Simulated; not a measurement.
Start of a relaxation of Ag-slab on ZrB2(0001), Zr-ended-slab (a run towards one local minimum of the spacing) (with Zr of the lower layer towards Ag of the upper; layers strained to one cell):

```yaml
crystal:
  lattice:
    - [5.43177, 0.00000, 0.00000]
    - [-2.71589, 4.70405, 0.00000]
    - [0.00000, 0.00000, 34.96900]
  atoms:
    - { symbol: Zr, position: [0.00000, 0.00000, 0.25737] }
    - { symbol: Zr, position: [0.33333, 0.66667, 0.25737] }
    - { symbol: Zr, position: [0.66667, 0.33333, 0.25737] }
    - { symbol: Zr, position: [0.00000, 0.00000, 0.35803] }
    - { symbol: Zr, position: [0.33333, 0.66667, 0.35803] }
    - { symbol: Zr, position: [0.66667, 0.33333, 0.35803] }
    - { symbol: Zr, position: [0.00000, 0.00000, 0.45869] }
    - { symbol: Zr, position: [0.33333, 0.66667, 0.45869] }
    - { symbol: Zr, position: [0.66667, 0.33333, 0.45869] }
    - { symbol: B, position: [0.33333, 0.33333, 0.30770] }
    - { symbol: B, position: [0.66667, 0.00000, 0.30770] }
    - { symbol: B, position: [0.00000, 0.66667, 0.30770] }
    - { symbol: B, position: [0.33333, 0.00000, 0.30770] }
    - { symbol: B, position: [0.66667, 0.66667, 0.30770] }
    - { symbol: B, position: [0.00000, 0.33333, 0.30770] }
    - { symbol: B, position: [0.33333, 0.33333, 0.40836] }
    - { symbol: B, position: [0.66667, 0.00000, 0.40836] }
    - { symbol: B, position: [0.00000, 0.66667, 0.40836] }
    - { symbol: B, position: [0.33333, 0.00000, 0.40836] }
    - { symbol: B, position: [0.66667, 0.66667, 0.40836] }
    - { symbol: B, position: [0.00000, 0.33333, 0.40836] }
    - { symbol: Ag, position: [0.16667, 0.33333, 0.54105] }
    - { symbol: Ag, position: [0.16667, 0.83333, 0.54105] }
    - { symbol: Ag, position: [0.66667, 0.33333, 0.54105] }
    - { symbol: Ag, position: [0.66667, 0.83333, 0.54105] }
    - { symbol: Ag, position: [0.33333, 0.66667, 0.60825] }
    - { symbol: Ag, position: [0.33333, 0.16667, 0.60825] }
    - { symbol: Ag, position: [0.83333, 0.66667, 0.60825] }
    - { symbol: Ag, position: [0.83333, 0.16667, 0.60825] }
    - { symbol: Ag, position: [0.50000, 0.50000, 0.67544] }
    - { symbol: Ag, position: [0.50000, 0.00000, 0.67544] }
    - { symbol: Ag, position: [0.00000, 0.50000, 0.67544] }
    - { symbol: Ag, position: [0.00000, 0.00000, 0.67544] }
    - { symbol: Ag, position: [0.16667, 0.33333, 0.74264] }
    - { symbol: Ag, position: [0.16667, 0.83333, 0.74264] }
    - { symbol: Ag, position: [0.66667, 0.33333, 0.74264] }
    - { symbol: Ag, position: [0.66667, 0.83333, 0.74264] }
```

Method: PBE+D3(BJ) (plane waves to 420 eV, PAW). Spin–orbit coupling is left out. Its k-point mesh 7×7×1, Fermi–Dirac width 0.05 eV. A dipole correction is on.

Held fixed: the whole cell; x and y of atoms 30, 31, 32, 33, 34, 35, 36, 37 are held; free forces relaxed under 0.02 eV/Å.

Q: What does it relax into, and how much energy is released?

A: The energy falls by 0.991 eV, and the end has space group P3m1, which the start had and the run cannot lower; the largest move of an atom within the cell is 0.375 Å (Ag25).

```yaml
crystal:
  lattice:
    - [5.43177, 0.00000, 0.00000]
    - [-2.71589, 4.70405, 0.00000]
    - [0.00000, 0.00000, 34.96900]
  atoms:
    - { symbol: Zr, position: [0.00000, 0.00000, 0.26020] }
    - { symbol: Zr, position: [0.33333, 0.66667, 0.26020] }
    - { symbol: Zr, position: [0.66667, 0.33333, 0.26021] }
    - { symbol: Zr, position: [0.00000, 0.00000, 0.35935] }
    - { symbol: Zr, position: [0.33333, 0.66667, 0.35935] }
    - { symbol: Zr, position: [0.66667, 0.33333, 0.35933] }
    - { symbol: Zr, position: [0.00000, 0.00000, 0.45827] }
    - { symbol: Zr, position: [0.33333, 0.66667, 0.45827] }
    - { symbol: Zr, position: [0.66667, 0.33333, 0.45954] }
    - { symbol: B, position: [0.33334, 0.33333, 0.30883] }
    - { symbol: B, position: [0.66667, 0.00001, 0.30883] }
    - { symbol: B, position: [0.99999, 0.66666, 0.30883] }
    - { symbol: B, position: [0.33334, 0.00001, 0.30883] }
    - { symbol: B, position: [0.66667, 0.66666, 0.30883] }
    - { symbol: B, position: [0.99999, 0.33333, 0.30883] }
    - { symbol: B, position: [0.33386, 0.33334, 0.40984] }
    - { symbol: B, position: [0.66666, 0.00051, 0.40984] }
    - { symbol: B, position: [0.99949, 0.66614, 0.40984] }
    - { symbol: B, position: [0.33386, 0.00051, 0.40984] }
    - { symbol: B, position: [0.66666, 0.66614, 0.40984] }
    - { symbol: B, position: [0.99949, 0.33334, 0.40984] }
    - { symbol: Ag, position: [0.16642, 0.33284, 0.53033] }
    - { symbol: Ag, position: [0.16642, 0.83358, 0.53033] }
    - { symbol: Ag, position: [0.66667, 0.33333, 0.53974] }
    - { symbol: Ag, position: [0.66716, 0.83358, 0.53033] }
    - { symbol: Ag, position: [0.33333, 0.66667, 0.60181] }
    - { symbol: Ag, position: [0.33048, 0.16524, 0.60573] }
    - { symbol: Ag, position: [0.83476, 0.66952, 0.60573] }
    - { symbol: Ag, position: [0.83476, 0.16524, 0.60573] }
    - { symbol: Ag, position: [0.50000, 0.50000, 0.67524] }
    - { symbol: Ag, position: [0.50000, 0.00000, 0.67524] }
    - { symbol: Ag, position: [0.00000, 0.50000, 0.67524] }
    - { symbol: Ag, position: [0.00000, 0.00000, 0.67649] }
    - { symbol: Ag, position: [0.16667, 0.33333, 0.74757] }
    - { symbol: Ag, position: [0.16667, 0.83333, 0.74757] }
    - { symbol: Ag, position: [0.66667, 0.33333, 0.74681] }
    - { symbol: Ag, position: [0.66667, 0.83333, 0.74757] }
```
